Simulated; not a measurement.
# A computed series for BaAg2GeS4: response to strain

Base system: BaAg2GeS4 (space group I-42m, No. 121; a = 6.846 Å, c = 8.279 Å).

Strains are applied to the cell and any free atomic positions relax.

The values are results of DFT with PBE, PAW potentials and a 420 eV plane-wave cutoff, without spin-orbit coupling, not measurements.

Notes on the quantities. pressure: mean of the normal stresses, compression positive.

```csv
isotropic strain (%),pressure (GPa)
0,0.0
0.75,?
1.5,-2.0
2.25,-2.8
3,-3.5
```

**Question.** Fit P = P₀ − Bδ + Cδ² with δ = (1 + ε)³ − 1 to the rows shown and predict the withheld row.

**Answer.** Least squares on the printed values gives P₀ = 0.0 GPa, B = 49.3 GPa (at held cell shape), C = 126 GPa (largest residual 0.0 GPa); this predicts -1.1 GPa, and the run gives -1.0 GPa, in agreement.

Stability against distortions was not tested.
